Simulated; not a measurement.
**A computed series for Pd: alloy series**

The parent structure is Pd in the fcc (Cu type) structure (space group Fm-3m, No. 225; a = 3.9084 Å).

The other end (x = 1) is Re in the fcc (Cu type) structure (space group Fm-3m, No. 225; a model cell): 14.75 Å³/atom, gap zero; this end may not be an ambient phase.

Re replaces a fraction x of Pd; each row is one arrangement (x, atoms in the cell, starting space group or random), fully relaxed.

Method: r2SCAN (PAW, without spin-orbit coupling).

| change | mixing energy | volume per atom |
|---|---|---|
| base | – | 14.93 Å³ |
| x(Re) = 0.062, 64 atoms, random | -3 meV/atom | 14.86 Å³ |
| x(Re) = 0.5, 64 atoms, random | +72 meV/atom | 14.68 Å³ |
| x(Re) = 0.625, 64 atoms, random | +76 meV/atom | 14.68 Å³ |

One random configuration a composition, with no averaging. With Re present, leaving out spin-orbit coupling can change the band edges. All final runs are without spin polarisation. Pd has a high density of states at the Fermi level and may be magnetic at this level. This is not the structure that Re has at room temperature and ambient pressure.
